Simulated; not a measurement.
We consider K2SO4 (Pnma, No. 62), described by LDA (PAW).

Numerical settings: plane-wave cutoff 520 eV, 6×6×4 k mesh (along the axes of the cell as run), Fermi–Dirac smearing 0.01 eV, scalar-relativistic PAW data made under PBE.

Response to compression and expansion:

Shape and atoms are relaxed at each volume.

```json
[
 {"V (Å³/atom)": "13.588", "P (GPa)": "1.90", "direct gap at Γ (eV)": "6.000"},
 {"V (Å³/atom)": "13.871", "P (GPa)": "0.89", "direct gap at Γ (eV)": "5.871"},
 {"V (Å³/atom)": "14.154", "P (GPa)": "0.00", "direct gap at Γ (eV)": "5.745"},
 {"V (Å³/atom)": "14.438", "P (GPa)": "-0.78", "direct gap at Γ (eV)": "5.622"},
 {"V (Å³/atom)": "14.721", "P (GPa)": "-1.46", "direct gap at Γ (eV)": "5.503"}
]
```

A straight line through the gaps at Γ against ln V gives a volume deformation potential dE_g(Γ)/d ln V of -6.2 eV: the gap at Γ widens under compression.

Note: the relaxation could not lower the start's symmetry, so the cell can be a saddle point above a distorted one; the volume lies 9 % below that of the published cell.
